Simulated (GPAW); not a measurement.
GPAW run on N₂ (P4_2/mnm, 4 atoms in the cell): self-consistent single point.

Computed with LDA (Perdew-Wang 92), GPAW PAW datasets LDA (gpaw-data 1.0.1) (plane waves; GPAW).

```yaml
crystal:
  lattice:
    - [4.14736, 0.00000, 0.00000]
    - [0.00000, 4.14736, 0.00000]
    - [0.00000, 0.00000, 5.42877]
  atoms:
    - { symbol: N, position: [0.90428, 0.90428, 0.00000] }
    - { symbol: N, position: [0.09572, 0.09572, 0.00000] }
    - { symbol: N, position: [0.59572, 0.40428, 0.50000] }
    - { symbol: N, position: [0.40428, 0.59572, 0.50000] }
```

Reference input (self-consistent single point, DFT PBEsol, plane waves, GPAW PAW datasets PBEsol (made by gpaw-setup)): mode = pw; ecut = 950 eV; xc = PBEsol; kpts = 6 6 4; mesh shift (steps) = 0 0 0; occupations.name = fermi-dirac; occupations.width = 0 eV; nbands = -6; convergence.bands = -4; symmetry.symmorphic = false; symmetry.tolerance = 0.0005; maxiter = 150. This run's input differs from it in these lines:

```diff
@@ -15,3 +15,3 @@
 calc = GPAW(mode=PW(950),
-            xc='PBEsol',
+            xc='LDA',
             kpts={'size': (6, 6, 4), 'gamma': True},
```

Its files differ too (potentials: GPAW PAW datasets LDA (gpaw-data 1.0.1)).

Output (repeated stretches shortened):

```
     iter     time        total  log10-change:
                         energy   eigst   dens
iter:   1 --:--:--   -37.038909   +0.77
iter:   2 --:--:--   -36.943598   -0.61  -0.93
iter:   3 --:--:--   -35.681584   -0.52  -0.95
iter:   4 --:--:--   -35.836149   -0.80  -1.44
iter:   5 --:--:--   -35.638178   -1.87  -1.37
iter:   6 --:--:--   -35.626160   -1.95  -1.79
iter:   7 --:--:--   -35.621131   -3.36  -2.22
iter:   8 --:--:--   -35.621443c  -3.43  -2.67
iter:   9 --:--:--   -35.620971c  -4.25  -2.67
iter:  10 --:--:--   -35.621014c  -4.52  -3.63
iter:  11 --:--:--   -35.620974c  -4.86  -3.22
iter:  12 --:--:--   -35.620967c  -6.21  -3.63
iter:  13 --:--:--   -35.620968c  -7.15  -4.54c
iter:  14 --:--:--   -35.620968c  -7.60c -4.63c
Converged after 14 iterations.

Dipole moment: (0.000000, 0.000000, -0.000000) |e|*Ang

Energy contributions relative to reference atoms: (reference = -5883.497774)

Kinetic:        +29.569691
Potential:      -40.484464
External:        +0.000000
XC:             -25.158682
Entropy (-ST):   +0.000000
Local:           +0.452487
SIC:             +0.000000
--------------------------
Free energy:    -35.620968
Extrapolated:   -35.620968

Showing only first 2 kpts
 Kpt  Band  Eigenvalues  Occupancy
  0     8     -7.16138    2.00000
  0     9     -6.38927    2.00000
  0    10      0.44527    0.00000
  0    11      1.28003    0.00000

  1     8     -6.90221    2.00000
  1     9     -6.44090    2.00000
  1    10      0.55672    0.00000
  1    11      1.14561    0.00000

Fermi level: -2.87762

Gap: 6.646 eV
Transition (v -> c):
   [... lines left out ...]
Direct gap: 6.835 eV
   [... lines left out ...]
Energy (eV): -35.620968

Forces in eV/Ang:
  0 N     2.62887    2.62887    0.00000
  1 N    -2.62887   -2.62887    0.00000
  2 N    -2.62887    2.62887    0.00000
  3 N     2.62887   -2.62887    0.00000

Stress tensor:
     0.048840    -0.000000     0.000000
    -0.000000     0.048840     0.000000
     0.000000     0.000000     0.004034
Stress (GPa, Voigt): [ 7.825   7.825   0.6464  0.      0.     -0.    ]
```

The run converged in 14 iterations. GPAW prints stress with tension positive. Against the reference run the largest force goes from 3.009 to 3.718 eV/Å and the gap on the mesh goes from 6.779 to 6.646 eV.

At such cutoffs GPAW's stress carries a finite-basis (Pulay) error, which enters relaxed cells too; its log prints stress with tension positive.

The starting cell comes from a database of computed structures (which also holds hypothetical and non-ambient phases and stackings), without a prior relaxation at this level. Its lattice was rescaled by a random factor within 2.5 % of one. Forces in this geometry exceed 1 eV/Å.

Cost on one core of a shared machine: roughly 30 s.
